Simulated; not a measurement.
**Response to strain in Mg2Si**

The parent structure is Mg$_{2}$Si (space group Fm-3m, No. 225; a = 6.364 Å). Axes: x, y, z lie along the cube axes.

Strains are applied to the cell and any free atomic positions relax; under biaxial strain the out-of-plane vector relaxes too; under stress the whole cell relaxes.

Method: plane-wave PAW DFT at the PBE level (unnamed code 420 eV), without spin-orbit coupling, earlier PAW set.

Candidates:
(a) biaxial strain −0.74 %, plane normal [111], relaxed out of plane
(b) isotropic strain +5.53 %
(c) uniaxial stress, 2 GPa tension along x

Notes on the quantities. energy relative to the base: free energy F.

Problem. Order them by energy relative to the base, highest first.

Solution. (b) isotropic strain +5.53 % (+85 meV/atom), (c) uniaxial stress, 2 GPa tension along x (+2.6 meV/atom), (a) biaxial strain −0.74 %, plane normal [111], relaxed out of plane (+0.9 meV/atom)

Beyond what the load breaks, stability against distortions was not tested.
